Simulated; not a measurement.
A 48-atom cell of S on the Te site in monolayer 1H MoTe2, charge 0, off equilibrium (a step of a relaxation). These are PBE, PAW (plane waves to 420 eV) values and carry that method's errors. 3×3×1 Γ-centred k-points, no spin polarisation. The relaxation began from host sites, with small random moves.

```
48
Lattice="14.221 0.000 0.000 -7.110 12.315 0.000 0.000 0.000 20.000" Properties=species:S:1:pos:R:3 pbc="T T T"
Mo     0.058     2.031    10.049
S      1.802     1.049    11.604
Te     1.780     1.044     8.197
Mo    -1.766     5.118    10.007
Te     0.020     4.084    11.821
Te     0.002     4.097     8.199
Mo    -3.557     8.217    10.013
Te    -1.781     7.178    11.809
Te    -1.781     7.180     8.199
Mo    -5.329    11.359    10.050
Te    -3.556    10.291    11.815
Te    -3.576    10.270     8.206
Mo     3.499     2.031    10.055
Te     5.338     1.031    11.805
Te     5.310     1.037     8.204
Mo     1.780     5.123    10.008
Te     3.550     4.097    11.831
Te     3.555     4.085     8.216
Mo    -0.002     8.206    10.001
Te     1.773     7.178    11.812
Te     1.779     7.180     8.195
Mo    -1.783    11.289     9.998
Te    -0.001    10.258    11.809
Te    -0.004    10.263     8.196
Mo     7.120     2.058     9.987
Te     8.886     1.028    11.812
Te     8.885     1.022     8.186
Mo     5.326     5.128    10.010
Te     7.115     4.105    11.804
Te     7.107     4.108     8.192
Mo     3.557     8.207    10.003
Te     5.335     7.185    11.811
Te     5.333     7.185     8.193
Mo     1.776    11.293    10.000
Te     3.560    10.261    11.808
Te     3.551    10.263     8.195
Mo    10.645     2.064     9.989
Te    12.449     1.041    11.788
Te    12.457     1.036     8.211
Mo     8.891     5.129     9.995
Te    10.667     4.108    11.808
Te    10.667     4.107     8.185
Mo     7.108     8.222    10.009
Te     8.887     7.183    11.810
Te     8.888     7.187     8.195
Mo     5.345    11.281    10.003
Te     7.136    10.286    11.816
Te     7.113    10.265     8.195
```

Which atoms (counted from 1) feel the largest forces, and how much energy is released by the end of this relaxation?


| atom | Fx | Fy | Fz | size (eV/Å) |
|---|---|---|---|---|
| S2 | -0.18 | -0.12 | -1.36 | 1.37 |
| Mo1 | 0.43 | -0.17 | -0.08 | 0.47 |
| Mo10 | -0.03 | 0.44 | -0.14 | 0.46 |
| Te48 | 0.22 | 0.15 | 0.22 | 0.34 |
| Mo13 | -0.21 | -0.20 | -0.01 | 0.29 |
Relaxation lowers the energy by 0.21 eV.
